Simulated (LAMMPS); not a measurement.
One boundary with several potentials: a symmetric tilt boundary about [1-10] in Si (diamond structure), boundary plane (332) of one grain on (-3-32) of the other, Σ11.

The levels:
- MEAM AlSiMgCuFe.meam: classical force field (static), pair style meam, file AlSiMgCuFe.meam (LAMMPS); Jelinek, Groh, Horstemeyer, Houze, Kim, Wagner, Moitra and Baskes, Phys Rev B, 85, 245102 (2012)
- MEAM Si_1.meam.spline: classical force field (static), pair style meam/spline, file Si_1.meam.spline (LAMMPS); Lenosky, Sadigh, Alonso, Bulatov, de la Rubia, Kim, Voter and Kress, Modell Simul Mater Sci Eng, 8, 825 (2000)
- MEAM Si_2.meam.spline: classical force field (static), pair style meam/spline, file Si_2.meam.spline (LAMMPS); Du, Lenosky, Hennig, Goedecker, Wilkins, Phys Stat Sol, 248, 2050 (2011)
- MEAM library.meam-Si: classical force field (static), pair style meam, file library.meam (library.meam-Si) (LAMMPS); Baskes, Phys Rev B, 46, 2727-2742 (1992)
- Si.edip: classical force field (static), pair style edip, file Si.edip (LAMMPS); Justo, Bazant, Kaxiras, Bulatov and Yip, Phys Rev B, 58, 2539 (1998)
- Si.sw: classical force field (static), pair style sw, file Si.sw (LAMMPS); Stillinger and Weber,  Phys Rev B, 31, 5262, (1985)
- Si.tersoff.mod: classical force field (static), pair style tersoff/mod, file Si.tersoff.mod (LAMMPS); Kumagai, Izumi, Hara and Sakai, Comp Mat Sci, 39, 457 (2007)
- SiC_Erhart-Albe.tersoff: classical force field (static), pair style tersoff, file SiC_Erhart-Albe.tersoff (LAMMPS); Erhart and Albe, Phys Rev B, 71, 035211 (2005)

| potential | energy | excess volume | lattice constant |
|---|---|---|---|
| Si.edip | 0.745 J/m² | 0.08 Å | 5.430 Å |
| MEAM AlSiMgCuFe.meam | 0.790 J/m² | 0.17 Å | 5.431 Å |
| MEAM Si_1.meam.spline | 0.429 J/m² | -0.31 Å | 5.431 Å |
| MEAM Si_2.meam.spline | 0.478 J/m² | -0.25 Å | 5.431 Å |
| MEAM library.meam-Si | 0.880 J/m² | 0.15 Å | 5.431 Å |
| Si.sw | 0.618 J/m² | 0.07 Å | 5.431 Å |
| Si.tersoff.mod | 0.717 J/m² | 0.02 Å | 5.429 Å |
| SiC_Erhart-Albe.tersoff | 0.939 J/m² | 0.13 Å | 5.429 Å |

Caution (rows Si.edip; MEAM AlSiMgCuFe.meam; MEAM Si_1.meam.spline; Si.sw; Si.tersoff.mod; SiC_Erhart-Albe.tersoff): the lowest energy was reached by under three starts, so a lower structure may have been missed.

Caution: the potential MEAM library.meam-Si is a first-neighbour MEAM set with a 4 Å cutoff, used here without a parameter file and away from the static properties it was fitted to.
